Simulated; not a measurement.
Response to strain in GeS

Base system: GeS in the GeS type structure (space group Pnma, No. 62; a = 10.6609 Å, b = 3.6812 Å, c = 4.3557 Å; layered, stacked along the Cartesian x axis). Axes: x, y, z lie along a, b, c of the conventional cell.

Strains are applied to the cell and any free atomic positions relax; under biaxial strain the out-of-plane vector relaxes too.

Level of theory: PBE-D3(BJ)/PAW, no spin-orbit coupling.

```csv
variant,band gap,smallest direct gap,gap character,volume per atom
base,1.24 eV,1.26 eV,"indirect, Γ–Z (67 % along) → Γ",21.37 Å³
"biaxial strain −1.84 %, plane normal [001], relaxed out of plane",1.20 eV,1.40 eV,"indirect, Γ → Y–Γ (29 % along)",21.19 Å³
"biaxial strain +0.18 %, plane normal [001], relaxed out of plane",1.22 eV,1.25 eV,"indirect, Γ–Z (67 % along) → Γ",21.39 Å³
"biaxial strain +1.69 %, plane normal [001], relaxed out of plane",1.11 eV,1.18 eV,"indirect, Γ–Z (67 % along) → Γ",21.58 Å³
isotropic strain −0.38 %,1.18 eV,1.24 eV,"indirect, Γ–Z (67 % along) → Γ",21.13 Å³
uniaxial strain ε_yy = +0.51 %,1.29 eV,1.30 eV,"indirect, Γ–Z (67 % along) → Γ",21.48 Å³
uniaxial strain ε_zz = +2.26 %,1.30 eV,1.37 eV,"indirect, Γ → Y–Γ (29 % along)",21.85 Å³
tensor shear ε_yz = −1.11 %,1.23 eV,1.26 eV,"indirect, B–Γ (33 % along) → Γ",21.37 Å³
```

Stability against distortions was not tested. The program warned that a D3 coordination switch lies within reach, so dispersion energies are less smooth here. k-point labels follow each cell's own Brillouin zone.
